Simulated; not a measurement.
**(AlP)9/(AlAs)1 wurtzite (11-20) superlattice on AlAs (AlP and AlAs held in this type, which need not be the stable form)**

A (11-20) superlattice of 9 layers of AlP and 1 of AlAs (both in the wurtzite type), in-plane lattice that of AlAs; the cell holds Al20P18As2 (AlP and AlAs held in this type, which need not be the stable form).

These are PBE (plane waves to 420 eV, PAW) values and carry that method's errors. Spin–orbit coupling is left out; PBE gaps are too small against experiment. Its k-point mesh 4×4×2, Fermi–Dirac width 0.01 eV.

period: 19.15 Å
in-plane lattice vector: 7.000 Å
PBE gap of the superlattice over the mesh and listed points off it: 1.66 eV

```yaml
crystal:
  lattice:
    - [6.99971, 0.00000, 0.00000]
    - [0.00000, 6.64291, 0.00000]
    - [0.00000, 0.00000, 19.14567]
  atoms:
    - { symbol: Al, position: [0.99733, 0.00406, 0.00117] }
    - { symbol: P, position: [0.99381, 0.37307, 0.99981] }
    - { symbol: Al, position: [0.66934, 0.50406, 0.00117] }
    - { symbol: P, position: [0.67286, 0.87307, 0.99981] }
    - { symbol: Al, position: [0.49953, 0.00326, 0.09876] }
    - { symbol: P, position: [0.49422, 0.37434, 0.09939] }
    - { symbol: Al, position: [0.16714, 0.50326, 0.09876] }
    - { symbol: P, position: [0.17244, 0.87434, 0.09939] }
    - { symbol: Al, position: [0.00031, 0.00287, 0.19863] }
    - { symbol: P, position: [0.99434, 0.37454, 0.19818] }
    - { symbol: Al, position: [0.66635, 0.50287, 0.19863] }
    - { symbol: P, position: [0.67233, 0.87454, 0.19818] }
    - { symbol: Al, position: [0.50050, 0.00278, 0.29777] }
    - { symbol: P, position: [0.49414, 0.37440, 0.29795] }
    - { symbol: Al, position: [0.16616, 0.50278, 0.29777] }
    - { symbol: P, position: [0.17252, 0.87440, 0.29795] }
    - { symbol: Al, position: [0.00044, 0.00284, 0.39729] }
    - { symbol: P, position: [0.99415, 0.37444, 0.39729] }
    - { symbol: Al, position: [0.66622, 0.50284, 0.39729] }
    - { symbol: P, position: [0.67252, 0.87444, 0.39729] }
    - { symbol: Al, position: [0.50050, 0.00278, 0.49681] }
    - { symbol: P, position: [0.49414, 0.37440, 0.49663] }
    - { symbol: Al, position: [0.16616, 0.50278, 0.49681] }
    - { symbol: P, position: [0.17252, 0.87440, 0.49663] }
    - { symbol: Al, position: [0.00031, 0.00287, 0.59595] }
    - { symbol: P, position: [0.99434, 0.37454, 0.59640] }
    - { symbol: Al, position: [0.66635, 0.50287, 0.59595] }
    - { symbol: P, position: [0.67233, 0.87454, 0.59640] }
    - { symbol: Al, position: [0.49953, 0.00326, 0.69582] }
    - { symbol: P, position: [0.49422, 0.37434, 0.69519] }
    - { symbol: Al, position: [0.16714, 0.50326, 0.69582] }
    - { symbol: P, position: [0.17244, 0.87434, 0.69519] }
    - { symbol: Al, position: [0.99733, 0.00406, 0.79341] }
    - { symbol: P, position: [0.99381, 0.37307, 0.79477] }
    - { symbol: Al, position: [0.66934, 0.50406, 0.79341] }
    - { symbol: P, position: [0.67286, 0.87307, 0.79477] }
    - { symbol: Al, position: [0.51012, 0.99212, 0.89729] }
    - { symbol: As, position: [0.49732, 0.37197, 0.89729] }
    - { symbol: Al, position: [0.15654, 0.49212, 0.89729] }
    - { symbol: As, position: [0.16934, 0.87197, 0.89729] }
```
